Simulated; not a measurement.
AlAs under load (space group Imm2), PBEsol with spin-orbit coupling, rigid bands. Condition of this run: uniaxial stress along [110] of 1 GPa (compression positive) (the target of the relaxation). Band gap 1.19 eV, N_c = 1.29e19 cm⁻³ and N_v = 1.13e19 cm⁻³ at 300 K, conductivity masses along x (a = (-0.01, 2.82, 2.85) Å; b = (2.82, -0.01, 2.85) Å; c = (2.81, 2.81, 0.00) Å) of 0.365 mₑ (electrons) and 0.458 mₑ (holes). Take k_BT = 0.02585 eV.

### Question
A film of it is 5 nm thick, with its normal along x. Estimate the confinement energies in an infinite well.

### Answer
ħ²π²/(2m t²) = 0.376 eV·nm²/(m/mₑ × t²) gives 41.2 meV for electrons and 32.8 meV for holes, so the gap would widen to about 1.26 eV. Finite barriers and nonparabolic bands lower this, and with several valleys or bands the heaviest mass along the normal sets the lowest level, not this average.

### Question
What thermal injection velocity √(2k_BT/πm) limits a ballistic channel along x?

### Answer
8.91e6 cm/s for electrons and 7.95e6 cm/s for holes, a ratio of √(m_h/m_e) = 1.12, for dilute carriers.

### Question
Find the intrinsic carrier density and the intrinsic Fermi level.

### Answer
n_i = √(N_c N_v) exp(−E_g/2k_BT) = 1.21e19 × exp(−23.02) = 1.2e9 cm⁻³. The level lies (k_BT/2) ln(N_v/N_c) = -2 meV from mid-gap (positive towards the conduction band). Each 0.1 eV added to the gap lowers n_i by a factor of 6.9.

Rigid bands with the computed gap, which PBEsol underestimates, so the real intrinsic density is far lower; masses take one relaxation time for all states.
